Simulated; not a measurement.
## TlInTe2, pressure series

The parent structure is TlInTe2 (space group I4/mcm, No. 140).

```cif
data_In2Te4Tl2
_chemical_formula_sum 'Tl2 In2 Te4'
_space_group_name_H-M_alt 'P 1'
_space_group_IT_number 1
_cell_length_a 6.92987
_cell_length_b 6.92987
_cell_length_c 6.92987
_cell_angle_alpha 105.357
_cell_angle_beta 105.357
_cell_angle_gamma 118.055
loop_
_space_group_symop_operation_xyz
  'x, y, z'
loop_
_atom_site_label
_atom_site_type_symbol
_atom_site_fract_x
_atom_site_fract_y
_atom_site_fract_z
_atom_site_occupancy
Tl1 Tl 0.75000 0.75000 0.00000 1
Tl2 Tl 0.25000 0.25000 0.00000 1
In1 In 0.75000 0.25000 0.50000 1
In2 In 0.25000 0.75000 0.50000 1
Te1 Te 0.18461 0.68461 0.86922 1
Te2 Te 0.81539 0.31539 0.13078 1
Te3 Te 0.68461 0.81539 0.50000 1
Te4 Te 0.31539 0.18461 0.50000 1
```

Cell and atoms are relaxed at each pressure.

Levels (PAW): PBEsol (420 eV, without spin-orbit coupling); HSE06 (420 eV, no spin-orbit coupling).

Band gaps by level, all at the geometries relaxed with PBEsol:

```json
[
 {"case": "base", "PBEsol": "0.27 eV", "HSE06": "0.81 eV"},
 {"case": "pressure −1 GPa", "PBEsol": "0.47 eV", "HSE06": "1.03 eV"},
 {"case": "pressure 0.3 GPa", "PBEsol": "0.22 eV", "HSE06": "0.75 eV"},
 {"case": "pressure 0.7 GPa", "PBEsol": "0.15 eV", "HSE06": "0.67 eV"},
 {"case": "pressure 1.5 GPa", "PBEsol": "zero", "HSE06": "0.52 eV"}
]
```

Single points use the geometry relaxed with PBEsol. The hybrid gap comes from the SCF mesh plus the semilocal run's edge points and a few special points and is an upper bound. With Te and Tl present, leaving out spin-orbit coupling can change the band edges. Load acts through the strain it causes; cell and atoms are relaxed under it. Whether these cells are dynamically stable was not tested. All final runs are without spin polarisation. Gaps under 0.05 eV, about the width of the smearing, are given as zero. A zero or small gap of TlInTe2 can be the functional's error rather than a property of the material.
